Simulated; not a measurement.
AlAs under load (space group I-4m2), the program with PBEsol with spin-orbit coupling, rigid bands. Condition of this run: biaxial stress xx = yy = -2 GPa (compression positive) (the target of the relaxation). Band gap 1.08 eV, N_c = 6.51e18 cm⁻³ and N_v = 6.09e18 cm⁻³ at 300 K, conductivity masses along y (a = (0.00, 2.89, 2.78) Å; b = (2.89, 0.00, 2.78) Å; c = (2.89, 2.89, 0.00) Å) of 0.272 mₑ (electrons) and 0.550 mₑ (holes). Take k_BT = 0.02585 eV.

Question: What built-in voltage has an abrupt junction with N_A = 1e16 and N_D = 1e18 cm⁻³, all dopants ionised?

Answer: V_bi = E_g/e − (k_BT/e) ln(N_c N_v/(N_A N_D)) = 1.08 − 0.02585 × 8.29 = 0.87 V, for the computed gap.

Question: What thermal injection velocity √(2k_BT/πm) limits a ballistic channel along the direction named?

Answer: 1.03e7 cm/s for electrons and 7.25e6 cm/s for holes, a ratio of √(m_h/m_e) = 1.42, for dilute carriers.

Question: Find the intrinsic carrier density and the intrinsic Fermi level.

Answer: n_i = √(N_c N_v) exp(−E_g/2k_BT) = 6.30e18 × exp(−20.89) = 5.3e9 cm⁻³. The level lies (k_BT/2) ln(N_v/N_c) = -1 meV from mid-gap (positive towards the conduction band). Each 0.1 eV added to the gap lowers n_i by a factor of 6.9.

Rigid bands with the computed gap; masses take one relaxation time for all states.
